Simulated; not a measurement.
# Nb2O5 (C2/c, No. 15, 14 atoms in the cell; start mp-604): properties by level of theory

| level (code) | equilibrium volume per atom (Å³/atom) | formation enthalpy (eV/atom) |
|---|---|---|
| PBEsol | 12.00 | -2.703 |
| r²SCAN | 12.07 | -2.889 |
| r²SCAN-D4 | 11.96 | -2.935 |

Caveats: the relaxation could not lower the start's symmetry, so the cell can be a saddle point above a distorted one (PBEsol, r²SCAN, r²SCAN-D4). The program's density-functional and Hartree–Fock values are scalar-relativistic unless marked +SOC, with PAW data made under PBE.

The computed numbers hold no vibrational or temperature effects.

A start named mp-… is a Materials Project structure, which need not be a measured phase.

The program is a first-principles code.
